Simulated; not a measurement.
Take Sn (space group I4_1/amd, No. 141; a = 5.947 Å, c = 3.212 Å) as the base. Axes: x, y, z lie along a, b, c of the conventional cell.

The values are results of PBE (PAW; 420 eV plane waves; without spin-orbit coupling), not measurements.

Strains are applied to the cell and any free atomic positions relax.

One change was made to it. Results:

| quantity | base | after |
|---|---|---|
| pressure (mean of the normal stresses, compression positive) | 0.0 GPa | 2.4 GPa |
| shortest interatomic distance | 3.080 Å | 2.990 Å |
| energy relative to the base (free energy F) | 0 meV/atom | +17 meV/atom |

**Question.** Name the change that was made.
A) uniaxial strain ε_zz = −0.37 %
B) tensor shear ε_yz = −2.17 %
C) strain tensor (xx, yy, zz, yz, xz, xy) = (−4.17, −1.79, +1.94, +0.35, −0.64, −0.52) %

**Answer.** C, strain tensor (xx, yy, zz, yz, xz, xy) = (−4.17, −1.79, +1.94, +0.35, −0.64, −0.52) %. For comparison, the energy relative to the base in the other runs: uniaxial strain ε_zz = −0.37 % gives +0.1 meV/atom; tensor shear ε_yz = −2.17 % gives +3.5 meV/atom.

Without a gap, meshes like the base's 16×16×16 leave anisotropic stresses uncertain by several tenths of a GPa, and small strain energies with them. Stability against distortions was not tested.
